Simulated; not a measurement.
```xyz
16
Lattice="5.8229 0.0006 0.0012 0.0006 5.8109 -0.0002 0.0024 -0.0005 11.6766" Properties=species:S:1:pos:R:3 pbc="T T T"
Zn     0.0561     0.0685     0.0598
Zn     2.9599     2.8667     5.8885
Zn    -0.0113     2.8025     2.9535
Zn     2.8977     0.0009     8.6133
Sn    -0.0314     0.0147     5.8463
Sn     2.8878     2.9060     0.0081
Sn     2.9106     0.0365     2.9429
Sn    -0.0129     2.9239     8.7195
P      1.5394     1.4696     7.2679
As     4.5300     4.3553     1.4866
As     4.3528     1.2840    10.1917
As     1.4585     4.2039     4.4032
P      1.3565     1.4721     1.4922
P      4.2512     4.3550     7.2699
P      4.3526     1.5702     4.4085
As     1.4599     4.5360    10.1898
```

Method: PBE (plane waves to 420 eV, PAW). Spin–orbit coupling is left out. Its k-point mesh 4×4×2, Fermi–Dirac width 0.01 eV.

Task: Give the composition and order of this alloy cell, and its volume, bond lengths and gap.

Result: A 16-atom cell of ZnSn(P,As)2 started in the chalcopyrite structure, site fractions P 0.500, As 0.500, short-range order -0.17 among the nearest mixed sites of the first mixed sublattice (0 is random, a negative value favours unlike neighbours), space group P1 at the end.
The volume per atom is 24.69 Å³ and the As–Zn bonds (within 1.22 times the sum of covalent radii) is 2.491 Å on average, from 2.481 to 2.501 (8). The P–Zn bonds (within 1.22 times the sum of covalent radii) comes out as 2.406 Å on average, from 2.390 to 2.423 (8). The P–Sn bonds (within 1.22 times the sum of covalent radii) is 2.567 Å on average, from 2.561 to 2.575 (8) and the As–Sn bonds (within 1.22 times the sum of covalent radii) is 2.638 Å on average, from 2.632 to 2.645 (8). The PBE gap over the mesh and listed points off it is 0.19 eV.
